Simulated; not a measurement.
We consider PbI2 (P3m1, No. 156, 36 atoms in the cell; start mp-1203179), described by r²SCAN (plane waves, PAW).

Settings: plane-wave cutoff 560 eV, 6×6×1 k mesh (along the axes of the cell as run), Fermi–Dirac smearing 0.01 eV, scalar-relativistic PAW data made under PBE.

Cell (relaxed at this level):

```cif
data_I24Pb12
_chemical_formula_sum 'Pb12 I24'
_space_group_name_H-M_alt 'P 1'
_space_group_IT_number 1
_cell_length_a 4.62718
_cell_length_b 4.62718
_cell_length_c 87.81512
_cell_angle_alpha 90.000
_cell_angle_beta 90.000
_cell_angle_gamma 120.000
loop_
_space_group_symop_operation_xyz
  'x, y, z'
loop_
_atom_site_label
_atom_site_type_symbol
_atom_site_fract_x
_atom_site_fract_y
_atom_site_fract_z
_atom_site_occupancy
Pb1 Pb 0.00000 0.00000 0.97910 1
Pb2 Pb 0.00000 0.00000 0.89583 1
Pb3 Pb 0.00000 0.00000 0.81252 1
Pb4 Pb 0.00000 0.00000 0.72916 1
Pb5 Pb 0.00000 0.00000 0.64581 1
Pb6 Pb 0.00000 0.00000 0.56249 1
Pb7 Pb 0.66667 0.33333 0.47914 1
Pb8 Pb 0.66667 0.33333 0.39590 1
Pb9 Pb 0.00000 0.00000 0.31255 1
Pb10 Pb 0.00000 0.00000 0.22923 1
Pb11 Pb 0.66667 0.33333 0.14578 1
Pb12 Pb 0.66667 0.33333 0.06248 1
I1 I 0.66667 0.33333 0.00030 1
I2 I 0.33333 0.66667 0.95789 1
I3 I 0.66667 0.33333 0.91703 1
I4 I 0.33333 0.66667 0.87462 1
I5 I 0.66667 0.33333 0.83373 1
I6 I 0.33333 0.66667 0.79131 1
I7 I 0.66667 0.33333 0.75038 1
I8 I 0.33333 0.66667 0.70796 1
I9 I 0.66667 0.33333 0.66703 1
I10 I 0.33333 0.66667 0.62461 1
I11 I 0.66667 0.33333 0.58370 1
I12 I 0.33333 0.66667 0.54129 1
I13 I 0.00000 0.00000 0.50034 1
I14 I 0.33333 0.66667 0.45793 1
I15 I 0.00000 0.00000 0.41710 1
I16 I 0.33333 0.66667 0.37470 1
I17 I 0.66667 0.33333 0.33375 1
I18 I 0.33333 0.66667 0.29134 1
I19 I 0.66667 0.33333 0.25045 1
I20 I 0.33333 0.66667 0.20803 1
I21 I 0.00000 0.00000 0.16699 1
I22 I 0.33333 0.66667 0.12457 1
I23 I 0.00000 0.00000 0.08369 1
I24 I 0.33333 0.66667 0.04128 1
```

Task: Estimate the band gap that the calculation returns.

Result: 
- band gap: 2.76 eV

Spin–orbit coupling is not included; with these elements it can move the gap by several tenths of an eV or more.

Static lattice: no zero-point or thermal effects.

A start named mp-… is a Materials Project structure, which need not be a measured phase.
